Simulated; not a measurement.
Consider GaCuSe2 in the chalcopyrite structure (space group I-42d, No. 122; a = 5.6720 Å, c = 11.2632 Å).

(Cell as relaxed with PBE.)

Levels (PAW, earlier PAW set): PBE (420 eV, no spin-orbit coupling); r2SCAN (500 eV, scalar-relativistic without spin-orbit coupling).

Each level relaxes its own structure.

```csv
base,PBE,r2SCAN
volume per atom,22.65 Å³,21.81 Å³
lattice parameter a,5.672 Å,5.608 Å
band gap,zero,0.57 eV
```

Now apply this change: a hydrostatic pressure of 30 GPa.

```csv
quantity,PBE,r2SCAN
band gap,1.24 eV,1.67 eV
shortest interatomic distance,2.216 Å,2.207 Å
"valence-band top at Γ (three highest levels, from the VBM)","0.00, -0.11, -0.11 eV","0.00, -0.12, -0.12 eV"
```

PBE's band gap lies 0.43 eV below r2SCAN's; PBE's shortest interatomic distance lies 0.009 Å above r2SCAN's (0.4 %). Neither level is exact; r2SCAN is the comparison here, not a measurement.

Load acts through the strain it causes; cell and atoms are relaxed under it. Stability against distortions was not tested. Competing high-pressure phases were not computed. The final runs are not spin-polarised. A zero or small gap of GaCuSe2 can be the functional's error rather than a property of the material.
